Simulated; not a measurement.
Start from SiC (space group P6_3mc, No. 186; a = 3.078 Å, c = 10.076 Å).

Modification: a hydrostatic pressure of 30 GPa.

Levels (PAW, earlier PAW set): PBEsol (420 eV, no spin-orbit coupling); r2SCAN (500 eV, no SOC); HSE06 (420 eV, without spin-orbit coupling); PBEsol+SOC (420 eV, with spin-orbit coupling).

One geometry, relaxed with PBEsol, under each level:

The valence-band top lists the three highest levels at Γ (Kramers pairs under SOC), from the VBM.

```json
[
 {"level": "PBEsol", "band gap": "2.13 eV", "lowest conduction level above the VBM at special points": "M 2.13 eV; L 2.60 eV; H 3.14 eV; K 3.90 eV", "valence-band top at Γ": "0.00, 0.00, -0.05 eV", "pressure": "30.00 GPa"},
 {"level": "r2SCAN", "band gap": "2.64 eV", "lowest conduction level above the VBM at special points": "M 2.64 eV; L 3.14 eV; H 3.73 eV; K 4.49 eV", "valence-band top at Γ": "–", "pressure": "30.67 GPa"},
 {"level": "HSE06", "band gap": "[?]", "lowest conduction level above the VBM at special points": "[?]", "valence-band top at Γ": "–", "pressure": "–"},
 {"level": "PBEsol+SOC", "band gap": "2.13 eV", "lowest conduction level above the VBM at special points": "M 2.13 eV; L 2.60 eV; H 3.14 eV; K 3.89 eV", "valence-band top at Γ": "0.00, -0.01, -0.05 eV", "pressure": "30.00 GPa"}
]
```

**Question.** Give the withheld HSE06 results.

**Answer.** 
- HSE06, band gap: 3.19 eV
- HSE06, lowest conduction level above the VBM at special points: M 3.19 eV; L 3.69 eV; H 4.28 eV

Single points use the geometry relaxed with PBEsol. Their cutoffs differ, which shifts pressures a little. HSE06 was sampled on its mesh, a few special points and the semilocal edge points, so its gap is an upper bound. Differences between runs with and without spin-orbit coupling are approximate. Load acts through the strain it causes; cell and atoms are relaxed under it. No phonon test of stability was made. No other phases were tried under pressure.
